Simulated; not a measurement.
Data:

```
CELL_PARAMETERS angstrom
      3.80994     0.00000     0.00000
      0.00000     3.80994     0.00000
      0.00000     0.00000    18.22537
ATOMIC_POSITIONS crystal
  Sn 0.50000 0.00000 0.56512
  Sn 0.00000 0.50000 0.43488
  O  0.00000 0.00000 0.50000
  O  0.50000 0.50000 0.50000
```

These are PBE, rigid bands (plane waves, PAW, scalar-relativistic) values and carry that method's errors. The system is a single SnO sheet with vacuum along z. Condition of this run: biaxial strain -1 %. Cell: cell and atoms relaxed with PBE, then loaded as said.

Predict the electron conductivity mass (n e² τ/σ) at 300 K, by direction if it differs.

1.05 mₑ along both in-plane directions; the sheet doesn't conduct across the vacuum.

What conductivity effective mass do dilute holes have at 300 K?

6.0 mₑ in the plane.

And the band gap?

3.05 eV at this level; semilocal functionals usually fall short of the measured gap.

Rigid bands, one relaxation time for all states, no polarons. Spin-orbit coupling is left out; where it splits the top of the valence band it changes the hole mass and lowers the gap.
